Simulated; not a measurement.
The reference is InP in the zinc blende structure (space group F-43m, No. 216).

```
InP
1.0
    0.00000     2.97976     2.97976
    2.97976     0.00000     2.97976
    2.97976     2.97976     0.00000
In P
1 1
Direct
  0.00000   0.00000   0.00000
  0.25000   0.25000   0.25000
```

Cartesian axes are those of the cell as printed.

The values are results of PBE/PAW, scalar-relativistic without spin-orbit coupling, not measurements.

Before the change:

- Valence-band top at Γ = 0.00, 0.00, 0.00 eV
- Valley order = Γ 0.44 eV; L along ⟨111⟩ 1.38 eV; X along ⟨100⟩ 1.85 eV

Modification: a pure shear with ε_xy = ε_yx = 0.0114, atoms relaxed at fixed cell.

Question: How does this affect the stress?

Answer: The stress (xx, yy, zz, yz, xz, xy; compression positive) comes out as (0.01, 0.01, -0.01, 0.00, 0.00, -0.94) GPa.

Question: What does the calculation give for the valence-band top at Γ after the change?

Answer: The valence-band top at Γ (three highest levels, from the VBM) changes from 0.00, 0.00, 0.00 eV to 0.00, -0.07, -0.13 eV.

Question: What happens to the valley order?

Answer: The valley order (the lowest conduction-band minima on the path, energy above the VBM, named in the base's zone) changes from Γ 0.44 eV; L along ⟨111⟩ 1.38 eV; X along ⟨100⟩ 1.85 eV to Γ 0.37 eV; L along [1-1-1] 1.22 eV; L along [111] 1.41 eV; X along [001] 1.72 eV.

The levels and masses belong to the bands next to the band gap. The cells carry an imposed strain or load. Stability against distortions was not tested.
